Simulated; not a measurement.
A (0001) superlattice of 6 layers of MgO and 6 of ZnO (both in the wurtzite type), in-plane lattice that of GaN strained by +1 %; the cell holds Mg6O12Zn6 (MgO held in this type, which need not be the stable form). The layers are 15.7 Å (MgO) and 16.0 Å (ZnO) thick, and the averaged potential energy of an electron has a slope of +2.6 MV/cm × e in MgO.

Calculation: PBE (plane waves to 420 eV, PAW). No spin–orbit coupling. Its k-point mesh 9×9×1, Fermi–Dirac width 0.01 eV.

Q: What slope does periodicity ask of ZnO, and what drop builds up across MgO?

A: The potential must return over a period, so the slope in ZnO is −(+2.6) × 15.7 / 16.0 = -2.5 MV/cm × e if the steps at the two interfaces cancel; the supercell shows -2.3. The drop across MgO is 0.41 eV.
